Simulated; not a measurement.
A self-consistent single point of YP (Fm-3m, 2 atoms in the cell) with the unnamed code.

Level of theory: PBEsol, PAW files made with PBE (plane waves; the unnamed code).

```
CELL_PARAMETERS angstrom
      0.00000     2.84070     2.84070
      2.84070     0.00000     2.84070
      2.84070     2.84070     0.00000
ATOMIC_POSITIONS crystal
  Y  0.00000 0.00000 0.00000
  P  0.50000 0.50000 0.50000
```

Reference input (self-consistent single point, DFT, LDA (PW92), plane waves, PAW files made with PBE): kpoints.mp_grid.grid = 13 13 13; hamiltonian.xc = lda; hamiltonian.pseudopotentials = {kind: paw} (the program's default PAW files); scf.occupations.method = gaussian; scf.occupations.width = 0.272 eV. This run's input differs from it in these lines:

Unnamed-code input:
```diff
@@ -11,3 +11,3 @@
 hamiltonian:
-  xc: lda
+  xc: pbesol
   pseudopotentials: { paw: { folder: ./paw }, kind: paw }
```

The program printed (abridged):

```
SCF iter   1: F=—  HF=-4538.547045 eV  |F-HF|=—  |Δ(HF+E_count)|=         —  Δρ=2.36e-2  dr2=3.21e-1  ethr=3.10e-3  ⟨swp⟩=5.3  Hψ=5943  notcnv=0
all-band conjugate gradients solve this SCF's bands
preconditioner: auto → Kerker (q_TF=auto, 2.289 Å⁻¹)
SCF iter   2: F=—  HF=-4538.498160 eV  |F-HF|=—  |Δ(HF+E_count)|=   4.89e-2  Δρ=1.43e-2  dr2=9.91e-2  ethr=2.01e-3  ⟨swp⟩=1.1  Hψ=1685  notcnv=0
SCF iter   3: F=—  HF=-4538.488605 eV  |F-HF|=—  |Δ(HF+E_count)|=   9.55e-3  Δρ=2.59e-3  dr2=3.08e-3  ethr=6.19e-4  ⟨swp⟩=2.0  Hψ=1234  notcnv=0
SCF iter   4: F=—  HF=-4538.489063 eV  |F-HF|=—  |Δ(HF+E_count)|=   4.57e-4  Δρ=4.21e-4  dr2=9.01e-5  ethr=1.92e-5  ⟨swp⟩=2.1  Hψ=1325  notcnv=0
SCF iter   5: F=—  HF=-4538.489077 eV  |F-HF|=—  |Δ(HF+E_count)|=   1.48e-5  Δρ=1.01e-4  dr2=5.75e-6  ethr=5.63e-7  ⟨swp⟩=2.3  Hψ=1296  notcnv=0
SCF iter   6: F=-4538.489078 eV  HF=-4538.489078 eV  |F-HF|=1.63e-8  |Δ(HF+E_count)|=   7.83e-7  Δρ=1.39e-5  dr2=5.26e-8  ethr=6.25e-10  ⟨swp⟩=6.3  Hψ=6222  notcnv=0
SCF 1 converged in 6 iterations: F = -4538.489078 eV  dr2 = 5.26e-8
Free energy (F): -4538.489078 eV
Internal energy: -4538.480668 eV  (E = F + TS)
E sigma→0 (E₀):  -4538.484873 eV
Entropy (-TS):   -0.008410 eV (-4.205 meV/atom)
Fermi energy:    9.239634 eV
--- Forces (eV/Å), atoms counted from 1 ---
  atom   1  Y     -0.00000000     0.00000000     0.00000000
  atom   2  P      0.00000000     0.00000000     0.00000000
--- Stress (GPa, compression-positive) ---
       -3.508641      -0.000000       0.000000
        0.000000      -3.508641      -0.000000
       -0.000000       0.000000      -3.508641
  P = ⅓ Tr σ = -3.5086 GPa (-35.086 kbar)
  The stress holds the Pulay correction. Without it, at fixed plane waves, as pw.x and ABINIT print it: P = -3.5138 GPa
```

The run converged in 6 iterations. Against the reference run the pressure goes from -5.56 to -3.51 GPa.

The starting cell comes from a database of computed structures (which also holds hypothetical and non-ambient phases and stackings), without a prior relaxation at this level. With a pressure of about -4 GPa the cell is away from its equilibrium volume at this level. The unnamed code's pressure includes its estimate of the finite-basis (Pulay) stress.
